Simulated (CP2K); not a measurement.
Worked example: self-consistent single point of the (100) slab of Au (cut from a parent of space group no. 225; 4 atoms in the cell) in CP2K.

Level of theory: PBEsol, GPW, DZVP-MOLOPT-SR-GTH basis, GTH-PBE potentials (GTH_POTENTIALS) (CP2K).

```
Au
1.0
    2.96901     0.00000     0.00000
   -2.96901     2.96901     0.00000
    0.00000     0.00000    22.25690
Au
4
Cartesian
  0.00000   0.00000  10.08560
  1.48451   1.48451   8.00000
  0.00000   0.00000  14.25690
  1.48451   1.48451  12.17130
```

Reference input (self-consistent single point, DFT PBE, GPW, DZVP-MOLOPT-SR-GTH basis, GTH-PBE potentials (GTH_POTENTIALS)): CUTOFF = 500 Ry; REL_CUTOFF = 40 Ry; SMEAR/METHOD = GAUSSIAN; SIGMA = 0.136 eV; KPOINTS/SCHEME = MONKHORST-PACK 10 10 1; GAMMA_CENTERED = T; XC_FUNCTIONAL = PBE; Au/BASIS_SET = DZVP-MOLOPT-SR-GTH-q11; Au/POTENTIAL = GTH-PBE-q11; METHOD = GPW; EPS_DEFAULT = 1e-11; NGRIDS = 5. This run's input differs from it in these lines:

```diff
@@ -44,3 +44,6 @@
     &XC
-      &XC_FUNCTIONAL PBE
+      &XC_FUNCTIONAL
+        &PBE
+          PARAMETRIZATION PBESOL
+        &END PBE
       &END XC_FUNCTIONAL
```

The program printed (abridged):

```
 SCF WAVEFUNCTION OPTIMIZATION

  Step     Update method      Time    Convergence         Total energy    Change
     1 NoMix/Diag. 0.20E+00      -     0.20553340      -132.7807500488 -1.33E+02
     2 Broy./Diag. 0.20E+00      -     0.04633229      -137.0983956458 -4.32E+00
     3 Broy./Diag. 0.20E+00      -     0.13936358      -135.0683378759  2.03E+00
     4 Broy./Diag. 0.20E+00      -     0.01174747      -133.1003856061  1.97E+00
     5 Broy./Diag. 0.20E+00      -     0.01084127      -132.8436239908  2.57E-01
     6 Broy./Diag. 0.20E+00      -     0.00133898      -132.7679932598  7.56E-02
   [... 23 lines left out ...]
    30 Broy./Diag. 0.20E+00      -     0.00000065      -132.7485562462  2.85E-06
    31 Broy./Diag. 0.20E+00      -     0.00000012      -132.7485492970  6.95E-06
    32 Broy./Diag. 0.20E+00      -     0.00000034      -132.7485518030 -2.51E-06
    33 Broy./Diag. 0.20E+00      -     0.00000010      -132.7485527704 -9.67E-07
  *** SCF run converged in    33 steps ***

  Overlap energy of the core charge distribution:               0.00000000837461
  Self energy of the core charge distribution:               -231.41335460772382
  Core Hamiltonian energy:                                     73.41129496438747
  Hartree energy:                                              45.89650760214760
  Exchange-correlation energy:                                -20.64251877375841
  Smearing free energy correction:                             -0.00048196391954
  Fermi energy:                                                 0.00679874171937

  Total energy:                                              -132.74855277036090
  Total energy (extrapolated to sigma->0):                   -132.74831178840114

   [... lines left out ...]

 STRESS| Analytical stress tensor [bar]
 STRESS|                        x                   y                   z
 STRESS|      x       -3.58977085872E+04  -1.36310942616E+00  -1.06644171547E-05
 STRESS|      y       -1.36310942616E+00  -3.58966429549E+04   3.15786390432E-06
 STRESS|      z       -1.06644171547E-05   3.15786390432E-06  -1.74063892174E+04
 STRESS| 1/3 Trace                                            -2.97335802532E+04
```

The run converged in 33 iterations. Against the reference run the largest force goes from 0.049 to 0.360 eV/Å.

The starting cell comes from a database of computed structures (which also holds hypothetical and non-ambient phases and stackings), without a prior relaxation at this level. The slab is cut from that crystal, and its faces are unrelaxed. Its lattice was rescaled in the plane by a random factor within 2.5 % of one. Values carry the incompleteness of an atom-centred basis. The potentials were made for another functional than the one used.

Cost on one core of a shared machine: roughly 3 min.
